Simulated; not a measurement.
The band gap in a series of structures.

Cell A: Al2BN3 (Cmc2₁), 12 atoms in the cell; this is a structure built by hand that this text hasn't matched to a measured one, k-point mesh 8×8×8 on the run's own vectors.
```xyz
12
Lattice="0.0000 0.0000 -4.6809 4.4512 -2.5587 0.0000 -4.4512 -2.5587 0.0000" Properties=species:S:1:pos:R:3 pbc="T T T"
B      0.0000    -1.7727    -2.3450
B      0.0000    -3.3448    -0.0046
N      0.0000    -1.9107    -0.7135
N      0.0000    -3.2067    -3.0539
Al    -1.4349    -4.2322    -2.3614
Al    -1.4349    -0.8852    -0.0210
N     -1.3133    -4.1570    -0.4626
N     -1.3133    -0.9604    -2.8030
Al     1.4349    -4.2322    -2.3614
Al     1.4349    -0.8852    -0.0210
N      1.3133    -4.1570    -0.4626
N      1.3133    -0.9604    -2.8030
```

Cell B: AlB2N3 (Cmc2₁), 12 atoms in the cell; this is a structure built by hand that this text hasn't matched to a measured one, k-point mesh 8×8×8 on the run's own vectors.
```xyz
12
Lattice="0.0000 0.0000 -4.4109 4.1570 -2.3876 0.0000 -4.1570 -2.3876 0.0000" Properties=species:S:1:pos:R:3 pbc="T T T"
Al     0.0000    -3.2469    -2.1570
Al     0.0000    -1.5282    -4.3625
N      0.0000    -3.3989    -4.0499
N      0.0000    -1.3762    -1.8444
B     -1.4451    -0.7601    -2.2170
B     -1.4451    -4.0150    -4.4224
N     -1.5886    -0.6931    -3.8102
N     -1.5886    -4.0821    -1.6047
B      1.4451    -0.7601    -2.2170
B      1.4451    -4.0150    -4.4224
N      1.5886    -0.6931    -3.8102
N      1.5886    -4.0821    -1.6047
```

Plane-wave PAW calculations with the program, its default PAW set, cutoff 420 eV, 500 eV for r2SCAN. The structures are at rest with PBE; other levels are single points on them. HSE06 runs on coarser k-point meshes, its gaps mended by the PBE difference between the two meshes. Neutral cells; Fermi-Dirac smearing of at most 0.05 eV in the solids, energies taken to zero width. The lattices are those relaxed with PBE, so at other levels the solids can be strained, which adds to the spread. The structures are the rest points that the relaxations reached, not proven lowest. A dispersion term ran beside these levels; it doesn't touch the electrons. Gaps are highest filled to lowest empty Kohn-Sham level on the run's k-point mesh, states of defects and surfaces included; edges off the mesh make the true gap smaller, and under 0.08 eV counts as none.

Problem. What does HSE06 give for the band gap of each cell (eV)?

Solution. 
```json
[
 {"cell": "A", "HSE06": "6.01"},
 {"cell": "B", "HSE06": "6.27"}
]
```

With HSE06 the value of B exceeds that of A by 0.26 eV.

Problem. How do the other levels compare?

Solution. 
```tsv
system	PBE	r2SCAN
A	4.71 (indirect)	5.29 (indirect)
B	4.98 (direct)	5.54 (direct)
```

With PBE the value of B exceeds that of A by 0.27 eV. With r2SCAN the value of B exceeds that of A by 0.25 eV.
